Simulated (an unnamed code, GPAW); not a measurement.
An unnamed-code input for a self-consistent single point of Na (P6_3/mmc, 4 atoms in the cell) (DFT, PBE, plane waves, PAW files):

Unnamed-code input:
```yaml
# Na
crystal:
  lattice:
    - [4.613210, 0.000000, 0.000000]
    - [-2.306605, 3.995157, 0.000000]
    - [0.000000, 0.000000, 8.660130]
  atoms:
    - { symbol: Na, position: [0.666667, 0.333333, 0.750000] }
    - { symbol: Na, position: [0.333333, 0.666667, 0.250000] }
    - { symbol: Na, position: [0.000000, 0.000000, 0.000000] }
    - { symbol: Na, position: [0.000000, 0.000000, 0.500000] }
kpoints:
  mp_grid: { grid: [6, 6, 3] }
hamiltonian:
  xc: pbe
  pseudopotentials: { paw: { folder: ./paw }, kind: paw }
scf:
  occupations: { method: fermi_dirac, width: 0.1 }
output:
  forces: true
  eigenvalues: true
  stress: true
```

Question: Give the GPAW input for the same structure, mesh, smearing and functional.

Answer: One input that does it (others would too):

```python
from ase import Atoms
from ase.units import GPa
from gpaw import GPAW, PW, FermiDirac

atoms = Atoms(['Na', 'Na', 'Na', 'Na'],
              cell=[[4.613210, 0.000000, 0.000000],
                    [-2.306605, 3.995157, 0.000000],
                    [0.000000, 0.000000, 8.660130]],
              positions=[[2.306607, 1.331718, 6.495097],
                         [-0.000002, 2.663439, 2.165033],
                         [0.000000, 0.000000, 0.000000],
                         [0.000000, 0.000000, 4.330065]],
              pbc=True)

calc = GPAW(mode=PW(850),
            xc='PBE',
            kpts={'size': (6, 6, 3), 'gamma': True},
            occupations=FermiDirac(0.1),
            nbands=-12,
            convergence={'density': 1e-05},
            symmetry={'symmorphic': False, 'tolerance': 0.0005},
            maxiter=120)

atoms.calc = calc

energy = atoms.get_potential_energy()
print('Energy (eV):', round(energy, 6))
forces = atoms.get_forces()
print('Forces (eV/Ang):')
print(forces.round(5))
stress = atoms.get_stress()
print('Stress (GPa, Voigt):', (stress / GPa).round(4))
```

Basis settings and potentials, where a program has them, do not carry over. This input uses DFT PBE, plane waves, GPAW PAW datasets PBE (gpaw-data 1.0.1). Both were run: pressure 0.07 GPa in the unnamed code and 0.08 in GPAW. The unnamed code's pressure is the one without its finite-basis correction.

On GPAW: the starting cell comes from a database of computed structures (which also holds hypothetical and non-ambient phases and stackings), without a prior relaxation at this level.

On the unnamed code: the starting cell comes from a database of computed structures (which also holds hypothetical and non-ambient phases and stackings), without a prior relaxation at this level.
